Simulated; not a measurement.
# The (10-10) surface of wurtzite GaN in its 1x1 cell (cut with top plane Ga + N, bottom plane Ga + N), outermost plane spacing 0.93 Å in the ideal cut

All values below come from PBE (plane waves to 420 eV, PAW).

Model: 12-atom slab, Ga6N6, 6.5 Å thick at the start (thin: gaps and levels are the slab's own), 8x5x1 mesh, Fermi-Dirac 0.025 eV, dipole correction, all atoms relaxed; start symmetry kept, larger cells not searched; no spin, no spin-orbit, no U.

```json
{
  "surface energy (mean of both faces)": "1.53 J/m²",
  "surface_energy_before_relaxation": "2.05 J/m²",
  "ionisation potential (bulk valence edge below the top vacuum level)": "5.74 eV",
  "electron affinity (the ionisation potential less the bulk band gap)": "4.03 eV",
  "energy_released_by_relaxation": "1.09 eV",
  "cost": "around 100 core-seconds (rough)"
}
```
